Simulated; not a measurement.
This concerns the surface energy of the W(110) slab, the mean of its two faces. Reaction: 27 W (bcc) → cell A.

A: a slab of W (bcc, Im-3m) cut along (110), 27 atoms, rhombic cell of 2.76 Å (7.2 Å²), symmetry Cmmm within 0.02 Å, 58.4 Å thick under 16 Å of vacuum, in-plane vectors held at the crystal's; planes from bottom to top: W × 27; all atoms within 0.5 Å of the crystal's sites, in a cell too small to show a reconstruction; spin state with PBE: run without spin.

Setting: static, neutral cells (PAW) whose structures rest at the PBE level. The program runs with its default PAW set. Other levels take these structures. The lattices are those relaxed with PBE, so at other levels the solids can be strained, which adds to the spread. Larger cells are relaxed from a start prepared with the learned potential CHGNet till forces fall under 0.03 eV/Å, which some starts already meet. A dispersion term (D3(BJ), or D4 for r2SCAN) was computed beside these levels and is taken off wherever the name lacks it. The PAW files were made for PBE and serve at the other functionals too. Space groups of crystals are read within 0.01 Å. The runs are scalar-relativistic, without spin-orbit coupling.

Measured surface energy, not of this face alone: 3.27 J/m² (averaged over many facets (from liquid surface tension); sources disagree; as tabulated in arXiv:1904.00263). It is no value for one ideal face, so it sets the scale and ranks no level.

**Question.** What do the levels (PBE, RPBE, r2SCAN) give beside the measured value?

**Answer.** 
| Functional | computed (J/m²) | computed less measured |
|---|---|---|
| PBE | 3.28 | 0.01 |
| RPBE | 3.10 | -0.17 |
| r2SCAN | 3.56 | 0.29 |

The levels shown span 0.46 J/m², from RPBE (3.10) to r2SCAN (3.56).
